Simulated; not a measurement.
Pt, response to strain

Consider Pt in the fcc (Cu type) structure (space group Fm-3m, No. 225; a = 3.972 Å; relaxed with 0.1 eV smearing). Axes: x, y, z lie along the cube axes.

Strains are applied to the cell and any free atomic positions relax; under biaxial strain the out-of-plane vector relaxes too.

All numbers come from PBE, PAW, 420 eV (spin-orbit coupling left out).

Candidates:
(a) biaxial strain −2.08 %, plane normal [111], relaxed out of plane
(b) biaxial strain +0.83 %, plane normal [111], relaxed out of plane
(c) biaxial strain −1.25 %, plane normal [111], relaxed out of plane
(d) biaxial strain +2.08 %, plane normal [111], relaxed out of plane
(e) biaxial strain −0.83 %, plane normal [111], relaxed out of plane

Question: Order them by out-of-plane strain, lowest first.

Answer: (d) biaxial strain +2.08 %, plane normal [111], relaxed out of plane (-2.27 %), (b) biaxial strain +0.83 %, plane normal [111], relaxed out of plane (-0.94 %), (e) biaxial strain −0.83 %, plane normal [111], relaxed out of plane (+0.98 %), (c) biaxial strain −1.25 %, plane normal [111], relaxed out of plane (+1.49 %), (a) biaxial strain −2.08 %, plane normal [111], relaxed out of plane (+2.51 %)

Whether these cells are dynamically stable was not tested. The final runs are not spin-polarised.
